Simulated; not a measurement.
## Point defect Ag on the Se site in monolayer 1H WSe2

These are PBE, PAW (plane waves to 420 eV) values and carry that method's errors. Set-up: 48-site cell; 3×3×1 Γ-centred k-points; start: the Se site; no spin–orbit coupling; energies good to tenths of an eV.

Neighbours after relaxation, in Å: of the Ag atom: W 2.80, W 2.81, W 2.84.

```csv
charge,moment (μB),largest move off a lattice site (Å)
0,1.0,0.35
```

All states together cost roughly 7 core-hours.
